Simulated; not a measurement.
A self-consistent single point of Ti2InC (P6_3/mmc, 8 atoms in the cell) with the unnamed code

Method of the run: LDA (PW92), PAW files made with PBE (plane waves; the unnamed code).

Input:

Unnamed-code input:
```yaml
# Ti2InC
crystal:
  lattice:
    - [3.104234, 0.000000, 0.000000]
    - [-1.552117, 2.688346, 0.000000]
    - [0.000000, 0.000000, 13.989205]
  atoms:
    - { symbol: Ti, position: [0.666667, 0.333333, 0.578760] }
    - { symbol: Ti, position: [0.333333, 0.666667, 0.421240] }
    - { symbol: Ti, position: [0.333333, 0.666667, 0.078760] }
    - { symbol: Ti, position: [0.666667, 0.333333, 0.921240] }
    - { symbol: In, position: [0.666667, 0.333333, 0.250000] }
    - { symbol: In, position: [0.333333, 0.666667, 0.750000] }
    - { symbol: C, position: [0.000000, 0.000000, 0.500000] }
    - { symbol: C, position: [0.000000, 0.000000, 0.000000] }
basis:
  ecutwfc: 420.0 eV
kpoints:
  mp_grid:
    grid: [8, 8, 2]
hamiltonian:
  xc: lda
  pseudopotentials:
    paw: { folder: ./paw }
    kind: paw
scf:
  occupations:
    method: gaussian
    width: 0.1 eV
output:
  forces: true
  eigenvalues: true
  stress: true
```

Log, with long lists cut:

```
WARN the atoms were moved onto the symmetric positions of the space group found under crystal.symmetry.tolerance 1.0e-5 (fractional …
Pseudopotentials: kind: paw
Pseudopotential: Ti, paw, valence charge 12
Pseudopotential: In, paw, valence charge 13
Pseudopotential: C, paw, valence charge 4
Crystal: 8 atoms, lattice volume = 116.743 Å³
Basis set: ecut = 420 eV, 2231 PW (Γ)
Bands: 50, of which v1, the nominal top of the filled ones, is band 41 counted from 1 (40 counted from 0)
Symmetry: 24 space group operations
Space group: P63/mmc (ITA 194), of the structure as read, at distance tolerance 4.9e-5 Å
k-points: 20 of 128
PAW frozen core: Ti, regenerated for the run's functional, and the local potential with it
PAW frozen core: In, regenerated for the run's functional, and the local potential with it
PAW frozen core: C, regenerated for the run's functional, and the local potential with it
Initial density: superposition of atomic densities (chi_scale 0.1, normalization cell, long waves kept (reshape's long-wave potential 0.17 eV rms))
Initial wavefunctions: pseudopotential atomic-orbital guess
Eigensolver: davidson
Functional: x = slater, c = lda
SCF iter   1: F=—  HF=-21212.259976 eV  |F-HF|=—  |Δ(HF+E_count)|=         —  Δρ=8.38e-2  dr2=2.10e1  ethr=3.10e-3  ⟨swp⟩=5.5  Hψ=3265  notcnv=0
all-band conjugate gradients solve this SCF's bands
preconditioner: auto → Resta (q_TF=auto, 2.572 Å⁻¹)
SCF iter   2: F=—  HF=-21208.404919 eV  |F-HF|=—  |Δ(HF+E_count)|=    3.86e0  Δρ=2.47e-2  dr2=2.64e0  ethr=3.10e-3  ⟨swp⟩=3.0  Hψ=1855  notcnv=0  defer=55
preconditioner: auto → Kerker (q_TF=auto, 2.572 Å⁻¹)
SCF iter   3: F=—  HF=-21207.951570 eV  |F-HF|=—  |Δ(HF+E_count)|=   4.53e-1  Δρ=1.02e-2  dr2=3.34e-1  ethr=3.10e-3  ⟨swp⟩=2.1  Hψ=1365  notcnv=0  defer=51
SCF iter   4: F=—  HF=-21207.885657 eV  |F-HF|=—  |Δ(HF+E_count)|=   6.59e-2  Δρ=1.24e-3  dr2=6.56e-3  ethr=4.07e-4  ⟨swp⟩=2.2  Hψ=1336  notcnv=0  defer=51
SCF iter   5: F=—  HF=-21207.884537 eV  |F-HF|=—  |Δ(HF+E_count)|=   1.12e-3  Δρ=4.30e-4  dr2=2.31e-4  ethr=8.00e-6  ⟨swp⟩=2.2  Hψ=1480  notcnv=0  defer=50
SCF iter   6: F=—  HF=-21207.884509 eV  |F-HF|=—  |Δ(HF+E_count)|=   2.73e-5  Δρ=1.51e-4  dr2=2.59e-5  ethr=2.82e-7  ⟨swp⟩=2.0  Hψ=1270  notcnv=0  defer=50
SCF iter   7: F=—  HF=-21207.884508 eV  |F-HF|=—  |Δ(HF+E_count)|=   1.14e-6  Δρ=3.59e-5  dr2=1.99e-6  ethr=3.15e-8  ⟨swp⟩=2.0  Hψ=1437  notcnv=0  defer=50
SCF iter   8: F=-21207.884508 eV  HF=-21207.884508 eV  |F-HF|=3.96e-8  |Δ(HF+E_count)|=   4.37e-7  Δρ=8.32e-6  dr2=8.03e-8  ethr=1.22e-10  ⟨swp⟩=9.8  Hψ=4649  notcnv=0
SCF 1 converged in 8 iterations: F = -21207.884508 eV  dr2 = 8.03e-8
SCF converged after 8 iterations
Free energy (F): -21207.884508 eV
Harris-Foulkes:  -21207.884508 eV  (|F-HF|=3.96e-8)
Internal energy: -21207.869497 eV  (E = F + TS)
E sigma→0 (E₀):  -21207.877002 eV
Entropy (-TS):   -0.015010 eV (-1.876 meV/atom)
Fermi energy:    13.457737 eV
--- Per-component energies (eV) ---
  E_band       = -523.376942
  E_kinetic    = 1739.917775
  E_local      = -5469.219565  (includes V_loc(G=0)·N_el)
  E_nonlocal   = 965.514058
  E_hartree    = 2196.383614
  E_xc         = -845.393045
  E_vxc        = -886.306942  (∫ρ·V_xc dr)
  E_paw        = -12294.154099  (= ΣΔE_a)
  E_vpaw       = -1266.032233  (= ΣTr[D̂ρ^β])
  E_aug_tail   = -0.000175  (compensation charges beyond the density's cutoff)
  E_ewald      = -7502.916596
  E_core_change = 1.998537  (= ΣΔE_core)
  E_smearing   = -0.015010  (= −TS)
  E_closure    = -0.000000  (closes the sum)
  Σ components = -21207.884508   (vs F -21207.884508, Δ=0.00e0)
--- Forces (eV/Å), atoms counted from 1 ---
  atom   1  Ti     0.00000000    -0.00000000    -0.21154461
  atom   2  Ti     0.00000000     0.00000000     0.21154461
  atom   3  Ti     0.00000000     0.00000000    -0.21154461
  atom   4  Ti     0.00000000    -0.00000000     0.21154461
  atom   5  In     0.00000000    -0.00000000     0.00000000
  atom   6  In     0.00000000     0.00000000     0.00000000
  atom   7  C      0.00000000    -0.00000000     0.00000000
  atom   8  C     -0.00000000     0.00000000     0.00000000
  max |Σ_I F_I| component: 9.25e-17 eV/Å
--- Stress (GPa, compression-positive) ---
       -3.598482       0.000000       0.000000
        0.000000      -3.598482       0.000000
        0.000000       0.000000      -3.589108
  P = ⅓ Tr σ = -3.5954 GPa (-35.954 kbar)
  The stress holds the Pulay correction. Without it, at fixed plane waves, as pw.x and ABINIT print it: P = -3.6882 GPa
--- Band table (eV; the first three rows and the last of 20) ---
  k-point 0: bands = ["-42.6102", "-42.6102", "-42.5183", "-42.5182", "-19.4892", "-19.4871", "-19.0549", "-19.0525", "-18.9892", "-18.9892", "-18.9892", "-18.9892", "-18.9209", "-18.9209", "-18.9209", "-18.9209", "-0.8604", "-0.8583", "-0.8333", [...]
  k-point 1: bands = ["-42.6102", "-42.6102", "-42.5182", "-42.5182", "-19.4881", "-19.4881", "-19.0537", "-19.0537", "-18.9892", "-18.9892", "-18.9892", "-18.9892", "-18.9209", "-18.9209", "-18.9209", "-18.9209", "-0.8593", "-0.8593", "-0.8332", [...]
  k-point 2: bands = ["-42.6010", "-42.6009", "-42.5151", "-42.5150", "-19.4746", "-19.4728", "-19.0985", "-19.0968", "-19.0088", "-19.0087", "-19.0040", "-19.0035", "-18.9595", "-18.9593", "-18.9238", "-18.9237", "-0.8750", "-0.8747", "-0.7846", [...]
  k-point 19: bands = ["-42.5235", "-42.5235", "-42.5107", "-42.5107", "-19.3580", "-19.3580", "-19.3542", "-19.3542", "-19.2573", "-19.2573", "-19.0999", "-19.0999", "-19.0378", "-19.0378", "-19.0329", "-19.0329", "-0.8020", "-0.8020", "-0.7365", [...]
```

The run converged in 8 iterations.

The starting cell comes from a database of computed structures (which also holds hypothetical and non-ambient phases and stackings), without a prior relaxation at this level. Its lattice was rescaled by a random factor within 2.5 % of one. Spin polarisation is off. With a pressure of about -4 GPa the cell is away from its equilibrium volume at this level. The unnamed code's pressure includes its estimate of the finite-basis (Pulay) stress.
